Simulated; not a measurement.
Take SnS in the GeS type structure (space group Pnma, No. 62; a = 11.155 Å, b = 4.000 Å, c = 4.261 Å) as the base.

Structures relaxed with PBE-D3(BJ) (plane waves to 420 eV, PAW, without spin-orbit coupling), earlier PAW set.

Base:

Simulated powder pattern, Cu Kα, λ = 1.54184 Å (kinematic, ideal powder, no thermal factors, no anomalous dispersion; the 8 strongest lines at most, above 2 %, up to 2θ = 90°):

```csv
2θ (°),I/Imax (%),hkl
22.34,33,(101)
26.32,53,(201)
27.44,69,(210)
30.66,48,(011)
31.71,100,(111)
32.09,67,(400)
39.26,50,(311)
44.98,31,(411)
```

One thing is altered: every lattice vector is shortened by 1.28 %; the atoms relax in the strained cell.

Where do the lines fall after the change?


Simulated powder pattern, Cu Kα, λ = 1.54184 Å (kinematic, ideal powder, no thermal factors, no anomalous dispersion; the 8 strongest lines at most, above 2 %, up to 2θ = 90°):

```csv
2θ (°),I/Imax (%),hkl
22.63,36,(101)
26.67,46,(201)
27.80,67,(210)
31.06,42,(011)
32.14,100,(111)
32.52,64,(400)
39.79,54,(311)
45.59,27,(411)
```

The indices refer to the base's conventional cell; one index is shown for lines that coincide.

No phonon test of stability was made.

The program is an electronic-structure code.
